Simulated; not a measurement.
Band offset of SrTiO3/SrHfO3 (001) on KTaO3 by the potential line-up, from a (001) superlattice of 4 unit cells of SrTiO3 and 4 of SrHfO3 (both in the cubic perovskite type), in-plane lattice that of KTaO3; the last plane of SrHfO3 is replaced by that of SrTiO3, so both interfaces are alike; the cell holds Sr8O24Ti5Hf3 (SrHfO3 held in this type, which need not be the stable form; untilted and non-polar, as the cell's symmetry holds it, where a distortion can lie lower). Offsets are the edge of SrHfO3 less that of SrTiO3.

Values marked by level come from PBE (plane waves to 420 eV, PAW); HSE06 (plane waves to 420 eV, PAW). Geometries and values that name no level are of the first. Scalar-relativistic, without spin–orbit coupling; the runs are not spin-polarised; PBE gaps are too small against experiment. Its k-point mesh 6×6×1, Fermi–Dirac width 0.01 eV. HSE06 ran on meshes of its own (5×5×5); its edges and gaps are taken over the mesh and over extra points off it, mostly where PBE has its edges.

| quantity (eV) | SrTiO3 | SrHfO3 |
|---|---|---|
| valence edge over the bulk's mean potential (HSE06) | 4.539 | 4.463 |
| conduction edge over the same (HSE06) | 7.699 | 9.745 |

In the superlattice the mean electrostatic potential energy in SrHfO3 lies -0.073 eV against that in SrTiO3 (PBE).

Q: Work out the offsets and the type of alignment.

A: Valence: 4.463 − (4.539) + (-0.073) = -0.15 eV. Conduction: 9.745 − (7.699) + (-0.073) = +1.97 eV. The junction is type I (straddling).
